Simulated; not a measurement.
Sb on the Sr site + O vacancy in rock-salt SrO (the name describes the start): one set of geometries, relaxed with PBE, evaluated (PAW, plane waves to 420 eV, 500 eV under r2SCAN) with PBE, r2SCAN.

Set-up: 64-site cell; 2×2×2 shifted k-points; start: the Sr site; O 2.60 Å away; charged states image-corrected; no spin–orbit coupling; not converged in cell size; relaxed from one start, so a lower configuration may exist; flagged in the runs: a strain field that reaches the edge of the cell.

| quantity | PBE | r2SCAN |
|---|---|---|
| host gap (eV) | 3.33 | 3.81 |
| ε(+1/0) above the VBM (eV) | 2.74 | 2.97 |
| ε(0/−1) above the VBM (eV) | 2.70 | 3.00 |
| neutral formation energy against O2 molecule in a box, rhombohedral Sb, fcc Sr (eV) | 9.43 | 10.17 |
| largest moment on one atom at charge 0 (μB) | 0.14 | 0.15 |

PBE narrows the gap by 0.48 eV against r2SCAN, the highest level run, and puts the levels shown 0.26 eV lower above the valence-band maximum on average (from the rounded values).

The program is a code for electronic structure.
